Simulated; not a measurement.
We consider antifluorite Na₂Te, described by r²SCAN0 (plane waves, PAW).

Numerical settings: plane-wave cutoff 520 eV, 6×6×6 k mesh, Fermi–Dirac smearing 0.01 eV, scalar-relativistic PAW data made under PBE.

Cell (measured lattice):

Na2Te is taken in the cubic space group Fm-3m (No. 225), the anti-fluorite structure, Pearson symbol cF12. Cell: a = b = c = 7.3000 Å, α = β = γ = 90.00°. Na on 8c is coordinated by 4 Te at 3.161 Å (tetrahedral). Te on 4a is surrounded by 8 Na at 3.161 Å (cubic). (Neighbours: up to the widest gap in distance over summed covalent radii, below 1.35, at either atom; cation-cation and far metal-metal contacts left out.)
(The calculation used a cell of 3 atoms; values per cell refer to that cell.)

Q: What does this level give for the band gap?

A: 
- band gap = 3.81 eV (on the SCF k mesh)

Note: cell and atoms aren't relaxed at this level (pressure -0.4 GPa).

Spin–orbit coupling is not included; with these elements it can move the gap by several tenths of an eV or more.

Computed values are for the static lattice.

Computing time: very roughly 2.3 core-minutes.
